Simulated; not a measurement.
N on the 1x1 (001) surface of tetragonal MoSi2 (cut with top plane Si), one in a 2x2 cell, energies for each (41.4 Å²). Energies are against ½ N2(g), without zero-point or thermal terms; each row is named by its start.

Host crystal: tetragonal MoSi2, a metal or without a clear band gap (PBE).

Computed with PBE (plane waves to 420 eV, PAW).

Model: 25-atom slab, 6.3 Å thick at the start under the adsorbate (thin: gaps and levels are the slab's own), 5x5x1 mesh, Fermi-Dirac 0.1 eV, dipole correction, 12 atoms held, the rest relaxed; each run with such symmetry as its start has; spin where the adsorbate may keep a moment, no spin-orbit, no U, no dispersion correction.

A negative adsorption energy means that the adsorbate is more stable on the surface than in its reference. Heights count from the host atoms within 0.3 Å of the top one.

```json
[
 {"starting site": "top Si", "E_ads (eV)": "(withheld)", "height (Å)": "1.76", "nearest host atom (Å)": "Si 1.68", "bonded to": "Si", "Δ work function (eV)": "1.58", "lateral drift (Å)": "0.0", "moment (μB)": "1.1"},
 {"starting site": "over Mo at depth 1.2 Å", "E_ads (eV)": "(withheld)", "height (Å)": "0.64", "nearest host atom (Å)": "Si 2.05", "bonded to": "Mo + 4 Si", "Δ work function (eV)": "(withheld)", "lateral drift (Å)": "0.0", "moment (μB)": "–"},
 {"starting site": "bridge Si-Si (span 3.2 Å)", "E_ads (eV)": "(withheld)", "height (Å)": "0.25", "nearest host atom (Å)": "Si 1.74", "bonded to": "2 Mo + 2 Si", "Δ work function (eV)": "-0.09", "lateral drift (Å)": "0.0", "moment (μB)": "–"}
]
```

Fill in the missing entries.


- top Si, E_ads (eV): 2.31
- over Mo at depth 1.2 Å, E_ads (eV): 0.29
- over Mo at depth 1.2 Å, Δ work function (eV): 0.18
- bridge Si-Si (span 3.2 Å), E_ads (eV): -0.60
